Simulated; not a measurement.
A set of related cells and their Bader charge of metal.

Cell A: MgO (rock salt, Fm-3m), 2 atoms in the cell, k-point mesh 14×14×14 on the run's own vectors.
Space group Fm-3m (No. 225); a = b = c = 4.2544 Å, α = β = γ = 90.00°

| atom | site | symmetry | x | y | z |
|---|---|---|---|---|---|
| Mg | 4a | m-3m | 0.0000 | 0.0000 | 0.0000 |
| O | 4b | m-3m | 0.5000 | 0.5000 | 0.5000 |
(The calculation used a cell of 2 atoms; values per cell refer to that cell.)

Cell B: CuCl (zinc blende, F-43m), 2 atoms in the cell; spin state with PBE: run without spin, k-point mesh 12×12×12 on the run's own vectors.
CuCl is modelled in the cubic space group F-43m (No. 216), the zinc blende structure, Pearson symbol cF8. Conventional cell: a = b = c = 5.4214 Å, α = β = γ = 90.00°. Cu on 4a has 4 Cl at 2.348 Å (tetrahedral). Cl on 4d is coordinated by 4 Cu at 2.348 Å (tetrahedral). (Neighbours: up to the widest gap in distance over summed covalent radii, below 1.35, at either atom; cation-cation and far metal-metal contacts left out.)
(The calculation used a cell of 2 atoms; values per cell refer to that cell.)

Plane-wave PAW calculations with the program, its PAW set soft_1, cutoff 420 eV, 500 eV for r2SCAN. The structures are at rest with PBE; other levels are single points on them. HSE06 runs on coarser k-point meshes. Neutral cells; Fermi-Dirac smearing of at most 0.05 eV in the solids, energies taken to zero width. The lattices are those relaxed with PBE, so at other levels the solids can be strained, which adds to the spread. The d electrons get no Hubbard U. A dispersion term ran beside these levels; it doesn't touch the electrons. Electrons of density maxima off the nuclei are shared among the atoms. Mean over the atoms, with the range where they differ; positive means electrons lost.

Give the Bader charge of metal (e) at the level PBE, cell by cell.


| system | PBE |
|---|---|
| A | 1.72 |
| B | 0.60 |

With PBE the value of A exceeds that of B by 1.12 e.

And at the other levels?


```json
[
 {"system": "A", "r2SCAN": "1.74", "HSE06": "1.74"},
 {"system": "B", "r2SCAN": "0.65", "HSE06": "0.63"}
]
```

With r2SCAN the value of A exceeds that of B by 1.09 e. With HSE06 the value of A exceeds that of B by 1.11 e.
